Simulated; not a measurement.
**Quick settings and what they miss: WS2 (P1, 6 atoms in the cell)**

Self-consistent single point.

```
CELL_PARAMETERS angstrom
      3.18321     0.00000     0.00000
     -1.59160     2.75674     0.00000
      0.00000     0.00000    23.66876
ATOMIC_POSITIONS crystal
  W  0.32549 0.65701 0.63885
  W  0.68442 0.34251 0.36419
  S  0.33644 0.67288 0.29663
  S  0.68856 0.33970 0.70390
  S  0.64619 0.34532 0.57141
  S  0.31891 0.64258 0.42502
```

Computed with PBEsol, PAW files made with PBE (plane waves).

Base settings: basis.ecutwfc = 420 eV; kpoints.mp_grid.grid = 6 6 1; hamiltonian.xc = pbesol; hamiltonian.pseudopotentials = {kind: paw} (the program's default PAW files); scf.occupations.method = fixed.

Tight run (finer mesh or higher cutoff; not a proven limit): basis.ecutwfc: 420 eV → 590 eV; kpoints.mp_grid.grid: 6 6 1 → 9 9 2; scf.convergence.dr2_threshold: default (1e-07 eV) → 1e-09 eV. It gave top of the valence band (on the code's own zero) 3.26 eV; gap on the k-point mesh 1.05 eV; pressure -0.14 GPa; largest force (vector length) 3.381 eV/Å.

Quick runs, as changes from the base:
- A: the base itself
- B: basis.ecutwfc: 420 eV → 250 eV; kpoints.mp_grid.grid: 6 6 1 → 3 3 3; kpoints.mp_grid.shift: default → 0.5 0.5 0.5
- C: basis.ecutwfc: 420 eV → 335 eV; kpoints.mp_grid.grid: 6 6 1 → 2 2 2; scf.convergence.dr2_threshold: default (1e-07 eV) → 0.001 eV

Gaps are read on each run's own mesh, which may miss the band edges.

The count of work is k-points × plane waves × bands × iterations; it is no time. 

Pressures in the table are the program's without its Pulay estimate, at a fixed set of plane waves; the tight run's value above holds the estimate.

The starting cell comes from a database of computed structures (which also holds hypothetical and non-ambient phases and stackings), without a prior relaxation at this level. Its atoms were displaced at random from the sites of space group no. 164. Spin-orbit coupling is off. In the base run, forces exceed 1 eV/Å.

```tsv
run	energy less tight (meV/atom)	pressure less tight (GPa)	largest miss in a force vector (eV/Å)	gap on the mesh less tight (eV)	count of work / tight
A	1.8	-0.01	0.010	0.001	0.12
B	188.9	-5.50	0.401	0.960	0.037
C	353.8	1.23	1.072	0.675	0.024
```

Among the runs at the tight run's level, the energy misses run from 1.8 to 353.8 meV/atom.

Left out of this page: 3 runs of the series outside the window shown, repeating another row's setting, or not comparable.

Keys are those of the program.
